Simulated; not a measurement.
Consider ZnS in the wurtzite structure (space group P6_3mc, No. 186; a = 3.845 Å, c = 6.306 Å). Axes: x lies along a and z along c of the hexagonal cell.

Method: PBE (PAW, no spin-orbit coupling).

Modification: uniaxial strain ε_xx = +4.01 %, all other strain components held at zero, atoms relaxed at fixed cell.

Task: Predict the stress tensor and what it implies for the stiffness.

Result: Stress of the strained cell less that of the base (GPa, compression positive):
```
  -4.22    0.00    0.00
   0.00   -1.83    0.00
   0.00    0.00   -1.39
```

Then −Δσ_ii/ε with ε = 0.0401 gives secant stiffness values (nonlinear terms included at this strain): C11 ≈ 105 GPa, C12 ≈ 46 GPa and C13 ≈ 35 GPa.

As a check, the harmonic strain energy −½ V₀ Δσ:ε is 11 meV/atom; the computed energy rise is 11 meV/atom.

Whether these cells are dynamically stable was not tested.
